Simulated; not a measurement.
Start of a relaxation of InSe on Al2O3(0001)-slab (the planes next to the gap being Al/O below and Se above; layers strained to one cell):

```xyz
76
Lattice="8.4369 0.0000 0.0000 -4.2184 7.3065 0.0000 0.0000 0.0000 34.6370" Properties=species:S:1:pos:R:3 pbc="T T T"
Al     0.0000     0.0000    11.1875
Al     0.0000     4.8710    11.1875
Al     4.2184     2.4355    11.1875
Al    -1.4062     7.3066     9.0000
Al     2.8123     4.8710     9.0000
Al    -1.4062     2.4355     9.0000
Al     1.4061     2.4355    10.6940
Al     1.4061     7.3066    10.6940
Al    -2.8123     4.8710    10.6940
Al    -1.4062     7.3066    12.8815
Al     2.8123     4.8710    12.8815
Al    -1.4062     2.4355    12.8815
O     -1.2917     5.6168     9.8470
O      2.9268     3.1813     9.8470
O      7.1452     0.7457     9.8470
O      1.2917     0.7457     9.8470
O      1.2917     5.6168     9.8470
O      5.5101     3.1813     9.8470
O      2.6978     1.6898    12.0345
O      2.6978     6.5608    12.0345
O     -1.5206     4.1253    12.0345
O      1.4062     3.9270    12.0345
O      5.6246     1.4915    12.0345
O     -2.8123     6.3625    12.0345
O      0.1145     1.6898    12.0345
O      0.1145     6.5608    12.0345
O      4.3329     4.1253    12.0345
O      0.0000     3.3795     9.8470
O      4.2184     0.9440     9.8470
O      4.2184     5.8151     9.8470
Al    -1.4062     7.3066    15.5626
Al     2.8123     4.8710    15.5626
Al    -1.4062     2.4355    15.5626
Al     1.4061     2.4355    13.3751
Al     1.4061     7.3066    13.3751
Al    -2.8123     4.8710    13.3751
Al     0.0000     0.0000    15.0691
Al     0.0000     4.8710    15.0691
Al     4.2184     2.4355    15.0691
Al     1.4061     2.4355    17.2566
Al     1.4061     7.3066    17.2566
Al    -2.8123     4.8710    17.2566
O      1.5206     0.7457    14.2221
O      1.5206     5.6168    14.2221
O      5.7391     3.1813    14.2221
O      4.1040     0.7457    14.2221
O      4.1040     5.6168    14.2221
O     -0.1145     3.1813    14.2221
O     -2.9268     6.5608    16.4096
O      1.2917     4.1253    16.4096
O      5.5101     1.6898    16.4096
O      0.0000     1.4915    16.4096
O      0.0000     6.3625    16.4096
O      4.2184     3.9270    16.4096
O      2.9268     1.6898    16.4096
O      2.9268     6.5608    16.4096
O     -1.2917     4.1253    16.4096
O     -1.4062     5.8151    14.2221
O      2.8123     3.3795    14.2221
O      7.0307     0.9440    14.2221
Se     2.1092     1.2178    20.2566
Se     0.0000     4.8710    20.2566
Se     6.3277     1.2178    20.2566
Se     4.2184     4.8710    20.2566
In     0.0000     2.4355    21.5366
In    -2.1092     6.0888    21.5366
In     4.2184     2.4355    21.5366
In     2.1092     6.0888    21.5366
In     0.0000     2.4355    24.3566
In    -2.1092     6.0888    24.3566
In     4.2184     2.4355    24.3566
In     2.1092     6.0888    24.3566
Se     2.1092     1.2178    25.6366
Se     0.0000     4.8710    25.6366
Se     6.3277     1.2178    25.6366
Se     4.2184     4.8710    25.6366
```

Method: PBE+D3(BJ) (plane waves to 420 eV, PAW). Scalar-relativistic, without spin–orbit coupling. Its k-point mesh 4×4×1, Fermi–Dirac width 0.01 eV. A dipole correction is on.

Held fixed: the whole cell; free forces relaxed under 0.02 eV/Å.

Question: What does it relax into, and how much energy is released?

Answer: The energy falls by 15.745 eV, and the end has space group P3, which the start had and the run cannot lower; the largest move of an atom within the cell is 1.080 Å (Al6).

```xyz
76
Lattice="8.4369 0.0000 0.0000 -4.2184 7.3065 0.0000 0.0000 0.0000 34.6370" Properties=species:S:1:pos:R:3 pbc="T T T"
Al     0.0000     0.0000    11.2504
Al     0.0000     4.8710    11.2443
Al     4.2184     2.4355    11.2448
Al    -1.4078     7.3077    10.0802
Al     2.8141     4.8718    10.0802
Al    -1.4064     2.4335    10.0802
Al     1.4061     2.4374    10.9458
Al     1.4046     7.3055    10.9458
Al    -2.8106     4.8702    10.9458
Al    -1.4011     7.3098    13.1473
Al     2.8126     4.8650    13.1473
Al    -1.4115     2.4382    13.1473
O     -1.3618     5.5956    10.1139
O      2.8574     3.1595    10.1148
O      7.0762     0.7213    10.1186
O      1.3050     0.8178    10.1186
O      1.3084     5.6881    10.1139
O      5.5259     3.2522    10.1148
O      2.7089     1.6638    12.2489
O      2.7103     6.5318    12.2562
O     -1.5051     4.1031    12.2496
O      1.4176     3.9516    12.2496
O      5.6415     1.5141    12.2489
O     -2.7934     6.3879    12.2562
O      0.0831     1.6934    12.2562
O      0.0875     6.5584    12.2496
O      4.3049     4.1286    12.2489
O      0.0534     3.3294    10.1139
O      4.2720     0.8948    10.1148
O      4.2741     5.7675    10.1186
Al    -1.3956     7.2973    15.7394
Al     2.7990     4.8665    15.7394
Al    -1.4034     2.4492    15.7394
Al     1.3987     2.4344    13.5578
Al     1.4109     7.3006    13.5578
Al    -2.8095     4.8781    13.5578
Al     0.0000     0.0000    15.4448
Al     0.0000     4.8710    15.4581
Al     4.2184     2.4355    15.4002
Al     1.4201     2.4034    16.7413
Al     1.4270     7.3347    16.7413
Al    -2.8471     4.8750    16.7413
O      1.5028     0.7640    14.4520
O      1.5054     5.6306    14.4596
O      5.7303     3.2046    14.4293
O      4.1285     0.7416    14.4293
O      4.1286     5.6231    14.4520
O     -0.0949     3.1875    14.4596
O     -2.8481     6.5893    16.6033
O      1.3634     4.1207    16.6030
O      5.5721     1.7304    16.5467
O     -0.0641     1.5454    16.6033
O     -0.0319     6.4270    16.6030
O      4.1523     3.9604    16.5467
O      2.9309     1.6158    16.5467
O      2.9121     6.4784    16.6033
O     -1.3315     4.0654    16.6030
O     -1.4105     5.7950    14.4596
O      2.7965     3.3603    14.4293
O      7.0238     0.9195    14.4520
Se     2.0369     1.2978    19.5256
Se     0.0000     4.8710    19.4882
Se     6.2944     1.1151    19.5256
Se     4.3239     4.8936    19.5256
In    -0.0650     2.4680    20.7136
In    -2.0485     6.1289    20.7136
In     4.2184     2.4355    20.6338
In     2.1136     6.0162    20.7136
In    -0.0502     2.4328    23.5158
In    -2.0864     6.1336    23.5158
In     4.2184     2.4355    23.4508
In     2.1366     6.0466    23.5158
Se     2.1004     1.2637    24.6812
Se     0.0000     4.8710    24.6964
Se     6.2923     1.1872    24.6812
Se     4.2626     4.8557    24.6812
```
